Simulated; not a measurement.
LiCl: response to strain

Consider LiCl in the rock salt structure (space group Fm-3m, No. 225).

```
LiCl
1.0
    0.00000     2.53210     2.53210
    2.53210     0.00000     2.53210
    2.53210     2.53210     0.00000
Li Cl
1 1
Direct
  0.00000   0.00000   0.00000
  0.50000   0.50000   0.50000
```

Cartesian axes are those of the cell as printed.

Strains are applied to the cell and any free atomic positions relax.

All numbers come from PBEsol, PAW, 420 eV (scalar-relativistic without spin-orbit coupling).

Candidates:
(a) uniaxial strain ε_zz = −3.00 %
(b) uniaxial strain ε_zz = +2.00 %
(c) uniaxial strain ε_zz = −2.50 %

Base values:

```
Item        Value
--------  -------
Band gap  6.35 eV
```

**Question.** Order them by band gap, lowest first.

**Answer.** (b) uniaxial strain ε_zz = +2.00 % (6.20 eV), (c) uniaxial strain ε_zz = −2.50 % (6.48 eV), (a) uniaxial strain ε_zz = −3.00 % (6.50 eV)

No phonon test of stability was made.
